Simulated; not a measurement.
Consider CoSi2 (space group Fm-3m, No. 225; a = 5.361 Å; not spin-polarised; relaxed with 0.1 eV smearing). Axes: x, y, z lie along the cube axes.

(Cell as relaxed with PBE.)

Levels (PAW, earlier PAW set): PBE (420 eV, no SOC); r2SCAN (500 eV, no SOC).

Each level relaxes its own structure.

| base | PBE | r2SCAN |
|---|---|---|
| volume per atom | 12.84 Å³ | 12.51 Å³ |
| lattice parameter a | 5.361 Å | 5.315 Å |
| band gap | zero | zero |

Now apply this change: compressive biaxial strain of 0.75 % in the plane normal to [111], as in epitaxy on a mismatched substrate; the out-of-plane cell vector and the atoms relax.

```csv
quantity,PBE,r2SCAN
shortest interatomic distance,2.312 Å,2.292 Å
energy relative to the base (free energy F),+1.5 meV/atom,+1.6 meV/atom
```

PBE's shortest interatomic distance lies 0.020 Å above r2SCAN's (0.9 %). Neither level is exact; r2SCAN is the comparison here, not a measurement.

Stability against distortions was not tested. Seeded moments were not kept for the base. The final runs are not spin-polarised. An odd electron count without spin: CoSi2.
